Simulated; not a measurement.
Consider Pd vacancy in InPd (Pm-3m), neutral cell. Level of theory: PBE, PAW (plane waves to 420 eV).

Cell of 36 host sites held at the relaxed PBE lattice; a 2×2×3 k-point mesh shifted by half a step; Fermi-Dirac width 0.10 eV, spin-restricted; finite-size errors left in. Energies are static. Forms of the defect that were not tried may lie lower.

Barriers: single points on a 3×3×4 k-point mesh shifted by half a step at the bands' geometries.

Relaxed starting cell (atoms counted from 1):

```yaml
crystal:
  lattice:
    - [9.91897, 0.00000, 0.00000]
    - [0.00000, 9.91897, 0.00000]
    - [0.00000, 0.00000, 6.61264]
  atoms:
    - { symbol: In, position: [0.00304, 0.00308, 0.00845] }
    - { symbol: In, position: [0.00304, 0.00306, 0.49437] }
    - { symbol: In, position: [0.00303, 0.32992, 0.00843] }
    - { symbol: In, position: [0.00301, 0.32989, 0.49433] }
    - { symbol: In, position: [0.99975, 0.66648, 0.99900] }
    - { symbol: In, position: [0.99976, 0.66649, 0.50378] }
    - { symbol: In, position: [0.32990, 0.00312, 0.00845] }
    - { symbol: In, position: [0.32993, 0.00307, 0.49438] }
    - { symbol: In, position: [0.32993, 0.32990, 0.00838] }
    - { symbol: In, position: [0.32989, 0.32987, 0.49433] }
    - { symbol: In, position: [0.33318, 0.66647, 0.99897] }
    - { symbol: In, position: [0.33318, 0.66648, 0.50380] }
    - { symbol: In, position: [0.66649, 0.99970, 0.99904] }
    - { symbol: In, position: [0.66649, 0.99969, 0.50377] }
    - { symbol: In, position: [0.66649, 0.33330, 0.99905] }
    - { symbol: In, position: [0.66648, 0.33328, 0.50375] }
    - { symbol: In, position: [0.66645, 0.66650, 0.99829] }
    - { symbol: In, position: [0.66644, 0.66652, 0.50451] }
    - { symbol: Pd, position: [0.16645, 0.16648, 0.75137] }
    - { symbol: Pd, position: [0.16648, 0.50235, 0.25137] }
    - { symbol: Pd, position: [0.16644, 0.49467, 0.75135] }
    - { symbol: Pd, position: [0.16650, 0.83061, 0.25138] }
    - { symbol: Pd, position: [0.16648, 0.83827, 0.75141] }
    - { symbol: Pd, position: [0.50241, 0.16650, 0.25140] }
    - { symbol: Pd, position: [0.49490, 0.16649, 0.75138] }
    - { symbol: Pd, position: [0.50110, 0.50121, 0.25140] }
    - { symbol: Pd, position: [0.49709, 0.49713, 0.75138] }
    - { symbol: Pd, position: [0.50109, 0.83179, 0.25137] }
    - { symbol: Pd, position: [0.49706, 0.83586, 0.75144] }
    - { symbol: Pd, position: [0.83057, 0.16648, 0.25141] }
    - { symbol: Pd, position: [0.83812, 0.16649, 0.75144] }
    - { symbol: Pd, position: [0.83177, 0.50126, 0.25142] }
    - { symbol: Pd, position: [0.83583, 0.49717, 0.75137] }
    - { symbol: Pd, position: [0.83182, 0.83176, 0.25139] }
    - { symbol: Pd, position: [0.83587, 0.83582, 0.75139] }
```

End state 1 differs by these moves (Å; atoms that move under 0.08 Å are left out):

| atom | element | Δx | Δy | Δz |
|---|---|---|---|---|
| 20 | Pd | 0.00 | -3.35 | 0.00 |
| 23 | Pd | 0.00 | -0.10 | 0.00 |

Q: What forward and backward barriers to end state 1 does PBE, PAW give?

A: forward 1.54 eV, backward 1.54 eV; at the saddle point atom 20 has neighbours 4 In at 2.59 Å. The saddle point's order was not checked, and it lies on a symmetry element of the cell, where a band can be held.
